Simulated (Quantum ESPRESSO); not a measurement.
**Quick settings and what they miss: Mg6AlGa (Amm2, 8 atoms in the cell)**

Self-consistent single point.

```
Mg6AlGa
1.0
    5.22423     0.00000     0.00000
    0.00000     3.13221     5.46848
    0.00000    -3.13221     5.46848
Mg Al Ga
6 1 1
Direct
  0.00000   0.33631   0.83279
  0.00000   0.83279   0.33631
  0.00000   0.33299   0.33299
  0.50000   0.16273   0.66769
  0.50000   0.66769   0.16273
  0.50000   0.16692   0.16692
  0.00000   0.83362   0.83362
  0.50000   0.66695   0.66695
```

Method: PBEsol, GBRV 1.5 ultrasoft (PBESOL) pseudopotentials (plane waves; Quantum ESPRESSO).

Base settings: ecutwfc = 50 Ry; ecutrho = 250 Ry; occupations = smearing; smearing = fd; degauss = 0.0073499 Ry; K_POINTS = automatic 5 5 5 0 0 0; conv_thr = 1e-09 Ry; mixing_beta = 0.7.

Tight run (finer mesh or higher cutoff; not a proven limit): ecutwfc: 50 Ry → 70 Ry; ecutrho: 250 Ry → 350 Ry; conv_thr: 1e-09 Ry → 7.3e-11 Ry; K_POINTS: automatic 5 5 5 0 0 0 → automatic 7 7 7 0 0 0. It gave Fermi level (on the code's own zero) 5.89 eV; pressure -3.16 GPa; largest force (vector length) 0.086 eV/Å.

Quick runs, as changes from the base:
- A: the base itself
- B: ecutwfc: 50 Ry → 35 Ry; ecutrho: 250 Ry → 175 Ry; smearing: fd → mp; degauss: 0.0073499 Ry → 0.0147 Ry; K_POINTS: automatic 5 5 5 0 0 0 → automatic 4 4 4 0 0 0
- C: ecutwfc: 50 Ry → 40 Ry; ecutrho: 250 Ry → 200 Ry; smearing: fd → mp; degauss: 0.0073499 Ry → 0.019992 Ry; K_POINTS: automatic 5 5 5 0 0 0 → automatic 6 6 6 0 0 0
- D: ecutwfc: 50 Ry → 30 Ry; ecutrho: 250 Ry → 150 Ry; smearing: fd → mp; degauss: 0.0073499 Ry → 0.036749 Ry; K_POINTS: automatic 5 5 5 0 0 0 → automatic 6 6 6 0 0 0
- E: ecutwfc: 50 Ry → 30 Ry; ecutrho: 250 Ry → 150 Ry; conv_thr: 1e-09 Ry → 7.3e-05 Ry; K_POINTS: automatic 5 5 5 0 0 0 → automatic 1 1 1 0 0 0
- F: ecutwfc: 50 Ry → 30 Ry; ecutrho: 250 Ry → 150 Ry; smearing: fd → gauss; degauss: 0.0073499 Ry → 0.0099958 Ry; conv_thr: 1e-09 Ry → 7.3e-06 Ry; K_POINTS: automatic 5 5 5 0 0 0 → automatic 3 3 3 0 0 0

Energies are extrapolated to zero smearing width, which holds to low order in the width alone (under cold and Methfessel-Paxton smearing the free energy itself is taken).

Dashes: time of E, under 30 s.

The count of work is k-points × plane waves × bands × iterations; it is no time. Core times come from one kind of shared machine and are given to one figure; runs under 30 s give none.

The starting cell comes from a database of computed structures (which also holds hypothetical and non-ambient phases and stackings), without a prior relaxation at this level. Its lattice was rescaled by a random factor within 2.5 % of one. In the base run, with a pressure of about -3 GPa the cell is away from its equilibrium volume at this level.

```tsv
run	energy less tight (meV/atom)	pressure less tight (GPa)	largest miss in a force vector (eV/Å)	count of work / tight	core time / tight (rough)
A	12.3	-0.01	0.116	0.26	0.3
B	1.1	-0.56	0.051	0.12	0.1
C	12.5	-0.03	0.055	0.35	0.4
D	115.7	-7.27	0.045	0.23	0.3
E	-84.9	-9.31	0.312	0.0026	–
F	133.1	-7.37	0.090	0.026	0.05
```

Among the runs at the tight run's level, the energy misses run from 1.1 to 133.1 meV/atom.
